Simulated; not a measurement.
Data:

```xyz
3
Lattice="3.7065 0.0000 0.0000 -1.8533 3.2099 0.0000 0.0000 0.0000 5.8401" Properties=species:S:1:pos:R:3 pbc="T T T"
Zr     0.0000     0.0000     0.0000
Se     1.8533     1.0700     4.2609
Se     0.0000     2.1400     1.5792
```

Method: r2SCAN+D4 with spin-orbit coupling, rigid bands (plane waves, PAW). Condition of this run: hydrostatic pressure 5 GPa (the target of the relaxation). Cell: cell and atoms relaxed with r2SCAN+d4, then loaded as said.

Question: Is this a good metal at this level?

Answer: No. No gap is resolved, and few carriers conduct, as in a semimetal or a zero-gap semiconductor. N(E_F) = 0.050 states/eV a cell at 300 K and the Drude plasma energy along the best axis is 0.36 eV, far below that of a simple or noble metal, by an order of magnitude or more.

Formula and space group known from diffraction (Crystallography Open Database), not checked to be the room-temperature form: ZrSe2 under load (space group P-3m1).
